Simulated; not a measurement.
For HfSi2 (model structure, started from the Al2Cu type, P4/mmm, No. 123, 3 atoms in the cell of a and c below, run in a doubled cell of 6), PBE (PAW) gives:

| Quantity | Result |
|---|---|
| lattice constant a | 3.653 Å |
| lattice parameter c | 4.097 Å |
| enthalpy of formation | -0.257 eV/atom |

Problem. What does PBE-D3(BJ) (plane waves, PAW) give for the same quantities?

Solution. 
- lattice constant a: 3.604 Å (shrinks by 1.3 %)
- lattice parameter c: 4.074 Å (drops by 0.6 %)
- formation enthalpy: -0.314 eV/atom (moves by -0.057 eV/atom)

Changes are worked out from the printed values.

Unless a cell is named, each level is at its own relaxed cell (PBE 18.23, PBE-D3(BJ) 17.64 Å³/atom).

Levels without +SOC leave out spin–orbit coupling, which shifts energies and cells of such heavy elements.

The program's density-functional and Hartree–Fock values are scalar-relativistic unless marked +SOC, with PAW data made under PBE.

A model structure was made by putting elements into a prototype or built by hand; it is no filed structure, need not be a known phase, and can be a saddle point held by its symmetry.
